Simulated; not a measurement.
Input:

End structure of a slab of composition WS2 (6 atoms a cell, 9.2 Å from the lowest to the highest atom), a constructed model, named by its composition alone, at the in-plane lattice given:

```xyz
6
Lattice="3.1884 0.0000 0.0000 -1.5942 2.7612 0.0000 0.0000 0.0000 27.0000" Properties=species:S:1:pos:R:3 pbc="T T T"
W      1.5942     0.9204     9.5429
S      0.0000     1.8408     7.9767
S      0.0000     1.8408    11.1054
W      0.0000     1.8408    15.5845
S      3.1884     0.0000    14.0206
S      3.1884     0.0000    17.1502
```

Model: 6-atom slab, 9x9x1 mesh, Fermi-Dirac 0.025 eV, dipole correction, all atoms relaxed; start symmetry kept, larger cells not searched; no spin, no spin-orbit, no U.

Problem. Give the gap of the slab on its k-mesh at the level PBE with D3(BJ) dispersion.

Solution. 1.20 eV

Problem. Estimate the highest filled level below the top vacuum level that PBE with D3(BJ) dispersion returns for this input.

Solution. 5.15 eV
